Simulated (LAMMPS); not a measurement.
System: a symmetric tilt boundary about [001] in Ni (fcc), boundary plane (850) of one grain on (8-50) of the other.

Method: classical force field (static), pair style eam, the elements' _u3.eam files (universal-3 set of Foiles, Baskes and Daw) (LAMMPS).

- boundary energy (lowest found): 1.25 J/m²
- excess volume: 0.32 Å
- Σ: 89
- rotation about the axis: 64.01 °
- disorientation (full cubic symmetry): 25.99 °
- largest excess energy of an atom: 0.42 eV
- lattice constant at 0 K: 3.520 Å
- cost: about 2.2 core-minutes (a rough figure)

Potential: the _u3.eam files of the LAMMPS distribution; the Cu file's header cites Foiles et al, Phys Rev B, 33, 7983 (1986).
